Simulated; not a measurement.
Base system: CrCuO2 (space group R-3m, No. 166; ferromagnetic).

```
CELL_PARAMETERS angstrom
      1.50635     0.86969     5.70392
     -1.50635     0.86969     5.70392
      0.00000    -1.73938     5.70392
ATOMIC_POSITIONS crystal
  Cu 0.00000 0.00000 0.00000
  Cr 0.50000 0.50000 0.50000
  O  0.10844 0.10844 0.10844
  O  0.89156 0.89156 0.89156
```

All numbers come from plane-wave PAW DFT at the PBE level (unnamed code 420 eV), spin-orbit coupling left out.

Base values:

| Property | Value |
|---|---|
| Magnetic state | ferromagnetic |
| Shortest interatomic distance | 1.856 Å |
| Band gap | 1.08 eV |
| Density | 5.46 g/cm³ |
| Gap character | indirect, S₂–F (12 % along) → k = (0.077, 0.385, 0.385) in the run's primitive reciprocal basis |

The change: a hydrostatic pressure of 10 GPa.

Q: Estimate the effect on the magnetic state.

A: The Cr moment survives, and the cell keeps its total moment of 3 μB. With one Cr atom per cell, only ferromagnetic order between the Cr atoms was possible in this run.

Q: What happens to the shortest interatomic distance?

A: The shortest interatomic distance decreases by 0.025 Å to 1.831 Å.

Q: What does the calculation give for the band gap after the change?

A: The band gap decreases by 0.123 eV to 0.95 eV.

Q: What does the calculation give for the density after the change?

A: The density increases by 0.333 g/cm³ to 5.80 g/cm³.

Q: How does this affect the gap character?

A: The gap character becomes indirect, S₂–F (12 % along) → L (base: indirect, S₂–F (12 % along) → k = (0.077, 0.385, 0.385) in the run's primitive reciprocal basis).

Load acts through the strain it causes; cell and atoms are relaxed under it. No phonon test of stability was made. No other phases were tried under pressure. No Hubbard U is applied and the magnetic state is the run's own (CrCuO2 ferromagnetic); other magnetic orders, which need larger cells, were not tried and can change the gap. The base gap joins edges of the same spin; the gap at 10 GPa joins edges of opposite spin (a spin-flip gap).
